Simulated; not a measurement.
Start of a relaxation of GaS on GaS (facing S atop S, which symmetry holds and which is mostly a maximum against sliding):

```
CELL_PARAMETERS angstrom
      3.59134     0.00000     0.00000
     -1.79567     3.11019     0.00000
      0.00000     0.00000    30.38000
ATOMIC_POSITIONS crystal
  S  0.66667 0.33333 0.29625
  Ga 0.33333 0.66667 0.33213
  Ga 0.33333 0.66667 0.41310
  S  0.66667 0.33333 0.44898
  S  0.66667 0.33333 0.55102
  Ga 0.00000 0.00000 0.58690
  Ga 0.00000 0.00000 0.66787
  S  0.66667 0.33333 0.70375
```

Calculation: PBE+D3(BJ) (plane waves to 420 eV, PAW). No spin–orbit coupling. Its k-point mesh 9×9×1, Fermi–Dirac width 0.01 eV. A dipole correction is on.

Held fixed: the whole cell; free forces relaxed under 0.012 eV/Å.

Task: What does it relax into, and how much energy is released?

Result: The energy falls by 0.104 eV, and the end has space group P-3m1, which the start had and the run cannot lower; the largest move of an atom within the cell is 0.288 Å (Ga3).

```
CELL_PARAMETERS angstrom
      3.59134     0.00000     0.00000
     -1.79567     3.11019     0.00000
      0.00000     0.00000    30.38000
ATOMIC_POSITIONS crystal
  S  0.66667 0.33333 0.28702
  Ga 0.33333 0.66667 0.32298
  Ga 0.33333 0.66667 0.40361
  S  0.66667 0.33333 0.43951
  S  0.66667 0.33333 0.56049
  Ga 0.00000 0.00000 0.59639
  Ga 0.00000 0.00000 0.67702
  S  0.66667 0.33333 0.71298
```
